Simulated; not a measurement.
# Quick settings and what they miss: Ni2H (R-3m, 3 atoms in the cell)

Self-consistent single point.

```xyz
3
Lattice="1.2329 0.7118 4.0393 -1.2329 0.7118 4.0393 0.0000 -1.4236 4.0393" Properties=species:S:1:pos:R:3 pbc="T T T"
Ni     0.0000     0.0000     9.0553
Ni     0.0000     0.0000     3.0626
H      0.0000     0.0000     6.0590
```
Moments meant for the start (each program seeds them in its own way; μB, in the order of the atoms Ni Ni H): 2.0 2.0 0.0.

Level of theory: PBEsol, PAW files made with PBE (plane waves).

Base settings: basis.ecutwfc = 420 eV; kpoints.mp_grid.grid = 20 20 20; hamiltonian.xc = pbesol; hamiltonian.pseudopotentials = {kind: paw} (the program's default PAW files); magnetization.spin_polarized = true; scf.occupations.method = fermi_dirac; scf.occupations.width = 0.05 eV.

Tight run (finer mesh or higher cutoff; not a proven limit): basis.ecutwfc: 420 eV → 590 eV; kpoints.mp_grid.grid: 20 20 20 → 27 27 27; scf.convergence.dr2_threshold: default (1e-07 eV) → 1e-09 eV. It gave Fermi level (on the code's own zero) 19.35 eV; pressure 17.87 GPa; largest force (vector length) 0.077 eV/Å; size of the cell's spin moment 0.29 μB.

Quick runs, as changes from the base:
- A: the base itself
- B: basis.ecutwfc: 420 eV → 335 eV; kpoints.mp_grid.grid: 20 20 20 → 2 2 2; scf.convergence.dr2_threshold: default (1e-07 eV) → 0.001 eV
- C: basis.ecutwfc: 420 eV → 210 eV; kpoints.mp_grid.grid: 20 20 20 → 8 8 8; hamiltonian.xc: pbesol → lda; kpoints.mp_grid.shift: default → 0.5 0.5 0.5 [LDA (PW92)]
- D: kpoints.mp_grid.grid: 20 20 20 → 4 4 4; scf.occupations.method: fermi_dirac → gaussian; scf.occupations.width: 0.05 eV → 0.5 eV

Energies are extrapolated to zero smearing width, which holds to low order in the width alone.

Dashes: energy of C, another energy zero.

† marks runs with another functional, U, potentials or spin treatment: their distance from the tight run is not a convergence error alone.

The count of work is k-points × plane waves × bands × iterations; it is no time. 

Pressures in the table are the program's without its Pulay estimate, at a fixed set of plane waves; the tight run's value above holds the estimate. At C's cutoff of 210 eV the missing Pulay term makes up nearly all of the pressure difference: with the estimate, C's pressure is -37.6 GPa.

The starting cell comes from a database of computed structures (which also holds hypothetical and non-ambient phases and stackings), without a prior relaxation at this level. Its lattice was rescaled by a random factor within 2.5 % of one. The moments shrank to a small part of their start, a low-spin state that need not be the lowest. C and D ended without any moment, so their differences from the tight run also hold a change of magnetic state. The program warned that a starting moment was not kept. In the base run, with a pressure of about 18 GPa the cell is away from its equilibrium volume at this level.

```csv
run,energy less tight (meV/atom),pressure less tight (GPa),largest miss in a force vector (eV/Å),size of the net moment less tight (μB/atom),count of work / tight
A,2.8,-0.06,0.002,0.00,0.23
B,644.6,12.18,0.669,0.15,0.00096
C†,–,-881.55,0.923,-0.10,0.0079
D,-22.3,0.64,0.105,-0.10,0.0041
```

Among the runs at the tight run's level, the energy misses run in size from 2.8 to 644.6 meV/atom.

Left out of this page: 2 runs of the series outside the window shown, repeating another row's setting, or not comparable.

Keys are those of the program.
